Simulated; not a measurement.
**Carrier properties of AlAs under load (space group R3m)**

Consider the following.

```
AlAs
1.0
   -0.01620     2.82676     2.82676
    2.82676    -0.01620     2.82676
    2.82676     2.82676    -0.01620
Al As
1 1
Cartesian
  0.00237   0.00237   0.00237
  4.22562   4.22562   4.22562
```

Calculation: r2SCAN with spin-orbit coupling, rigid bands (plane waves, PAW). Condition of this run: uniaxial stress along [111] of 1 GPa (compression positive) (the target of the relaxation). How the cell was made: cell and atoms relaxed with r2SCAN, then loaded as said.

```
Property                                                                                                                                                       Value
---------------------------------------------------------------------------------------------------------------------------------------  ---------------------------
band gap                                                                                                                                                     1.68 eV
electron conductivity mass (300 K, dilute)                                                                                                                   0.33 mₑ
hole conductivity mass (300 K, dilute)                                                                                                                       0.53 mₑ
effective density of states N_c (300 K)                                                                                                                  1.7e19 cm⁻³
effective density of states N_v (300 K)                                                                                                                  1.2e19 cm⁻³
density-of-states mass, electrons                                                                                                                            0.78 mₑ
density-of-states mass, holes                                                                                                                                0.62 mₑ
Seebeck coefficient, n-type 1e19 cm⁻³, 300 K                                                                                                               -264 μV/K
best n-type power factor at 300 K for τ = 10 fs (best axis; densities from 1e16 to 1e21 cm⁻³ tried, whether or not they can be reached)  8.1 μW/(cm·K²) at 1e20 cm⁻³
Seebeck coefficient, p-type 1e19 cm⁻³, 300 K                                                                                                                287 μV/K
```

Rigid bands; masses and Seebeck coefficients take one relaxation time τ for all states and one kind of carrier; polarons and phonon drag are left out.
